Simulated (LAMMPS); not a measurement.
Size series of Ge (diamond structure), shape sphere: energies at 0 K of the shapes as cut and relaxed, without annealing.

Computed with classical MD, pair style tersoff, file SiCGe.tersoff (SiCGe.tersoff-Si(D)-Ge); code LAMMPS.

| atoms | energy above bulk |
|---|---|
| 87 | 0.813 eV/atom |
| 163 | 0.662 eV/atom |
| 633 | 0.441 eV/atom |
| 1436 | 0.319 eV/atom |

Caution: on heating, the potential energy of the particles with 163 and 633 atoms dips as they rearrange, so their shapes as cut are not the lowest in energy.
